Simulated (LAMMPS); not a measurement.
Crystal growth and melting at the (111) interface of CdSe (zinc blende) with its melt.

Level of theory: classical MD, pair style sw, file CdTeZnSeHgS0.sw, run in LAMMPS.

```tsv
T (K)	speed	direction
1050	2.2 ± 0.1 m/s	the crystal grows
1200	2.0 ± 0.1 m/s	the crystal grows
1350	4.4 ± 0.1 m/s	the crystal grows
```

Caution: in nature this polymorph isn't the stable one over the whole range of temperature at this pressure, and short runs keep a crystal in its starting form.

Caution: the real compound evaporates strongly near its melting point, giving off both cadmium and selenium, which this simulation without a vapour leaves out.

Uncertainties are statistical and leave out the potential's own error.
